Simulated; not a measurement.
The parent structure is SiC in the wurtzite structure (space group P6_3mc, No. 186; a = 3.092 Å, c = 5.074 Å). Axes: x lies along a and z along c of the hexagonal cell.

All numbers come from Kohn–Sham DFT with the PBE functional, run with PAW and 420 eV plane waves, scalar-relativistic without spin-orbit coupling, earlier PAW set.

For the base:

```
Item                            Result
-----------------------------  -------
Smallest direct gap            3.95 eV
Band gap                       2.31 eV
Shortest interatomic distance  1.893 Å
```

Modification: a free-standing slab of 1 layer (4 atoms, 4 a layer) is cut normal to the y axis, with 15 Å of vacuum and the in-plane cell held at bulk.

**Question.** Predict the new smallest direct gap.

**Answer.** The smallest direct gap decreases by 1.11 eV, from 3.95 eV to 2.84 eV.

**Question.** How does this affect the band gap?

**Answer.** The band gap rises by 0.33 eV, from 2.31 eV to 2.64 eV.

**Question.** What does the calculation give for the gap character after the change?

**Answer.** The gap character comes out as indirect, Γ–X (62 % along) → U.

**Question.** What happens to the shortest interatomic distance?

**Answer.** The shortest interatomic distance decreases by 0.159 Å to 1.734 Å.

Semilocal Kohn–Sham gaps tend to fall short of experiment. No phonon test of stability was made. k-point labels follow each cell's own Brillouin zone.
